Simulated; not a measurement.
**SrTiO3, response to strain**

Take SrTiO3 in the cubic perovskite structure (space group Pm-3m, No. 221; a = 3.9364 Å) as the base. Axes: x, y, z lie along the cube axes.

Strains are applied to the cell and any free atomic positions relax.

Method: plane-wave PAW DFT at the PBE level (unnamed code 420 eV), no SOC.

Notes on the quantities. energy relative to the base: free energy F; pressure: mean of the normal stresses, compression positive.

```json
[
 {"change": "base", "band gap": "1.84 eV", "energy relative to the base": "0 meV/atom", "smallest direct gap": "2.20 eV", "pressure": "0.1 kbar"},
 {"change": "tensor shear ε_xy = +0.67 %", "band gap": "1.81 eV", "energy relative to the base": "+0.7 meV/atom", "smallest direct gap": "2.14 eV", "pressure": "0.2 kbar"},
 {"change": "tensor shear ε_xy = +1.00 %", "band gap": "1.79 eV", "energy relative to the base": "+1.7 meV/atom", "smallest direct gap": "?", "pressure": "0.4 kbar"},
 {"change": "tensor shear ε_xy = +1.33 %", "band gap": "1.78 eV", "energy relative to the base": "?", "smallest direct gap": "2.08 eV", "pressure": "0.6 kbar"},
 {"change": "tensor shear ε_xy = +0.33 %", "band gap": "1.83 eV", "energy relative to the base": "+0.2 meV/atom", "smallest direct gap": "2.17 eV", "pressure": "0.1 kbar"},
 {"change": "tensor shear ε_xy = +2.00 %", "band gap": "1.75 eV", "energy relative to the base": "+6.7 meV/atom", "smallest direct gap": "2.01 eV", "pressure": "1.3 kbar"}
]
```

Problem. Some entries are withheld; estimate them.

Solution. 
- tensor shear ε_xy = +1.00 %, smallest direct gap: 2.11 eV
- tensor shear ε_xy = +1.33 %, energy relative to the base: +3.0 meV/atom

Stability against distortions was not tested. The final runs are not spin-polarised. Many cubic perovskites are stable only at high temperature; tilts and polar distortions were not tested.
